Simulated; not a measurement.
Take BP in the zinc blende structure (space group F-43m, No. 216; a = 4.548 Å) as the base. Axes: x, y, z lie along the cube axes.

The values are results of plane-wave PAW DFT at the PBE level (unnamed code 420 eV), no spin-orbit coupling, not measurements.

The change: the cell is compressed by 1.50 % along z with no lateral relaxation, atoms relaxed at fixed cell.

Task: Predict the stress tensor and what it implies for the stiffness.

Result: Stress of the strained cell less that of the base (GPa, compression positive):
```
   1.19    0.00    0.00
   0.00    1.19    0.00
   0.00    0.00    5.18
```

Then −Δσ_ii/ε with ε = -0.0150 gives secant stiffness values (nonlinear terms included at this strain): C33 ≈ 345 GPa, C13 ≈ 79 GPa and C23 ≈ 79 GPa.

Whether these cells are dynamically stable was not tested.
